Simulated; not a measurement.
Starting structure for F on the 1x1 (111) surface of fcc Al, one in a 2x1 cell, started at the site 'hollow Al-Al-Al over Al at depth 2.3 Å'.

```xyz
9
Lattice="5.7162 0.0000 0.0000 -1.4290 2.4752 0.0000 0.0000 0.0000 26.5000" Properties=species:S:1:pos:R:3 pbc="T T T"
Al     0.0000     1.6501     9.7631
Al     2.8581     1.6501     9.7631
Al     1.4290     0.8251    12.1036
Al     4.2871     0.8251    12.1036
Al     0.0000     0.0000    14.3964
Al     2.8581     0.0000    14.3964
Al     0.0000     1.6501    16.7369
Al     2.8581     1.6501    16.7369
F      0.0000     0.0000    17.5169
```

Method: PBE (plane waves to 420 eV, PAW).

Set-up: 9 atoms, 7.0 Å thick at the start under the adsorbate (thin: gaps and levels are the slab's own); mesh 6x12x1; 0.1 eV smearing; dipole correction on; 4 atoms held, the rest relaxed; held to the start's symmetry, so lower structures may exist; no spin, no spin-orbit, no U, no dispersion correction. Held atoms (counted from 1): 1, 2, 3, 4.

Question: Which atoms move most when this structure relaxes, how far, and what energy is gained?

Answer: the energy falls by 1.49 eV. At the end it is bonded to 2 Al. In PBE it is, or lies within 0.03 eV of, the lowest of the starts that converged. Moves over a fifth of the largest (Å, atoms counted from 1):

```tsv
atom	Δx	Δy	Δz
F9	0.59	0.34	0.90
Al7	-0.14	-0.08	0.40
Al8	-0.13	-0.07	-0.20
```

Path of the relaxation:

| step | E − E_final (eV) | largest force component (eV/Å) |
|---|---|---|
| 1 | 1.488 | 4.031 |
| 3 | 0.418 | 0.805 |
| 4 | 0.350 | 0.267 |
| 6 | 0.317 | 0.281 |
| 7 | 0.255 | 0.673 |
| 9 | 0.059 | 0.328 |
| 10 | 0.005 | 0.117 |
| 12 | 0.000 | 0.024 |
